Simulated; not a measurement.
Start of a relaxation of CdSe/HgS zinc blende (001) superlattice Cd7Hg5S6Se6 on CdSe, with like interfaces (CdSe and HgS held in this type, which need not be the stable form):

```yaml
crystal:
  lattice:
    - [4.38166, 0.00000, 0.00000]
    - [0.00000, 4.38166, 0.00000]
    - [0.00000, 0.00000, 36.23617]
  atoms:
    - { symbol: Cd, position: [0.00000, 0.00000, 0.00000] }
    - { symbol: Se, position: [0.50000, 0.00000, 0.04274] }
    - { symbol: Cd, position: [0.50000, 0.50000, 0.08548] }
    - { symbol: Se, position: [0.00000, 0.50000, 0.12822] }
    - { symbol: Cd, position: [0.00000, 0.00000, 0.17096] }
    - { symbol: Se, position: [0.50000, 0.00000, 0.21370] }
    - { symbol: Cd, position: [0.50000, 0.50000, 0.25643] }
    - { symbol: Se, position: [0.00000, 0.50000, 0.29917] }
    - { symbol: Cd, position: [0.00000, 0.00000, 0.34191] }
    - { symbol: Se, position: [0.50000, 0.00000, 0.38465] }
    - { symbol: Cd, position: [0.50000, 0.50000, 0.42739] }
    - { symbol: Se, position: [0.00000, 0.50000, 0.47013] }
    - { symbol: Cd, position: [0.00000, 0.00000, 0.51287] }
    - { symbol: S, position: [0.50000, 0.00000, 0.55444] }
    - { symbol: Hg, position: [0.50000, 0.50000, 0.59484] }
    - { symbol: S, position: [0.00000, 0.50000, 0.63524] }
    - { symbol: Hg, position: [0.00000, 0.00000, 0.67564] }
    - { symbol: S, position: [0.50000, 0.00000, 0.71604] }
    - { symbol: Hg, position: [0.50000, 0.50000, 0.75643] }
    - { symbol: S, position: [0.00000, 0.50000, 0.79683] }
    - { symbol: Hg, position: [0.00000, 0.00000, 0.83723] }
    - { symbol: S, position: [0.50000, 0.00000, 0.87763] }
    - { symbol: Hg, position: [0.50000, 0.50000, 0.91803] }
    - { symbol: S, position: [0.00000, 0.50000, 0.95843] }
```

All values below come from PBE (plane waves to 420 eV, PAW). No spin–orbit coupling. Its k-point mesh 7×7×1, Fermi–Dirac width 0.01 eV.

Held fixed: cell quantities a, b, angles; free forces relaxed under 0.02 eV/Å.

**Question.** What does it relax into, and how much energy is released?

**Answer.** The energy falls by 0.089 eV, and the end has space group P-4m2, which the start had and the run cannot lower.

```yaml
crystal:
  lattice:
    - [4.38166, 0.00000, 0.00000]
    - [0.00000, 4.38166, 0.00000]
    - [0.00000, 0.00000, 35.55752]
  atoms:
    - { symbol: Cd, position: [0.00000, 0.00000, 0.99536] }
    - { symbol: Se, position: [0.50000, 0.00000, 0.03874] }
    - { symbol: Cd, position: [0.50000, 0.50000, 0.08222] }
    - { symbol: Se, position: [0.00000, 0.50000, 0.12579] }
    - { symbol: Cd, position: [0.00000, 0.00000, 0.16932] }
    - { symbol: Se, position: [0.50000, 0.00000, 0.21288] }
    - { symbol: Cd, position: [0.50000, 0.50000, 0.25643] }
    - { symbol: Se, position: [0.00000, 0.50000, 0.29999] }
    - { symbol: Cd, position: [0.00000, 0.00000, 0.34355] }
    - { symbol: Se, position: [0.50000, 0.00000, 0.38708] }
    - { symbol: Cd, position: [0.50000, 0.50000, 0.43065] }
    - { symbol: Se, position: [0.00000, 0.50000, 0.47413] }
    - { symbol: Cd, position: [0.00000, 0.00000, 0.51751] }
    - { symbol: S, position: [0.50000, 0.00000, 0.55646] }
    - { symbol: Hg, position: [0.50000, 0.50000, 0.59658] }
    - { symbol: S, position: [0.00000, 0.50000, 0.63654] }
    - { symbol: Hg, position: [0.00000, 0.00000, 0.67652] }
    - { symbol: S, position: [0.50000, 0.00000, 0.71647] }
    - { symbol: Hg, position: [0.50000, 0.50000, 0.75643] }
    - { symbol: S, position: [0.00000, 0.50000, 0.79640] }
    - { symbol: Hg, position: [0.00000, 0.00000, 0.83635] }
    - { symbol: S, position: [0.50000, 0.00000, 0.87633] }
    - { symbol: Hg, position: [0.50000, 0.50000, 0.91629] }
    - { symbol: S, position: [0.00000, 0.50000, 0.95641] }
```
